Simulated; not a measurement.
Take SrO in the rock salt structure (space group Fm-3m, No. 225; a = 5.1949 Å) as the base. Axes: x, y, z lie along the cube axes.

Level of theory: DFT with PBE, PAW potentials and a 420 eV plane-wave cutoff, scalar-relativistic without spin-orbit coupling.

Strains are applied to the cell and any free atomic positions relax; under biaxial strain the out-of-plane vector relaxes too.

One change was made to it. Results:

The smallest direct gap drops by 0.037 eV (3.42 eV → 3.39 eV); the energy goes up by 3.1 meV/atom; the valence-band top at Γ (three highest levels, from the VBM) goes from 0.00, 0.00, 0.00 eV to 0.00, 0.00, -0.05 eV.

### Question
Name the change that was made.
A. biaxial strain −1.25 %, plane normal [111], relaxed out of plane
B. biaxial strain −2.08 %, plane normal [111], relaxed out of plane
C. biaxial strain −0.42 %, plane normal [111], relaxed out of plane
D. biaxial strain +0.42 %, plane normal [111], relaxed out of plane
E. biaxial strain +2.50 %, plane normal [111], relaxed out of plane

### Answer
A, biaxial strain −1.25 %, plane normal [111], relaxed out of plane. For comparison, the energy relative to the base in the other runs: biaxial strain −2.08 %, plane normal [111], relaxed out of plane gives +8.6 meV/atom; biaxial strain −0.42 %, plane normal [111], relaxed out of plane gives +0.3 meV/atom; biaxial strain +0.42 %, plane normal [111], relaxed out of plane gives +0.3 meV/atom; biaxial strain +2.50 %, plane normal [111], relaxed out of plane gives +11 meV/atom.

No phonon test of stability was made.
